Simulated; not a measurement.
An H-capped Si nanowire along [110], 30 atoms a period besides the caps, stretched and compressed along its axis from its relaxed period of 3.915 Å, atoms relaxed at each length.

These are PBE (plane waves to 420 eV, PAW) values and carry that method's errors. Mesh 1×1×8. No spin polarisation. One-dimensional cell, images about 11 Å apart. An idealised model, cut from the bulk lattice. Only distortions within the start's symmetry and period were free. Buckling under compression is shut out by symmetry and the short period. Energies are free energies at a Fermi–Dirac width of 0.02 eV, from the unstrained cell.

| strain (%) | energy (meV a period) | axial force (nN) | PBE gap (eV) |
|---|---|---|---|
| -3.0 | +304 | -8.46 | 1.31 |
| -1.5 | +75 | -4.09 | 1.28 |
| 0.0 | 0 | -0.02 | 1.23 |
| +1.5 | +68 | +3.72 | 1.18 |
| +3.0 | +269 | +7.20 | 1.12 |
| +6.0 | +1028 | +13.33 | 0.89 |

The slope of the force at zero strain is 260 nN.
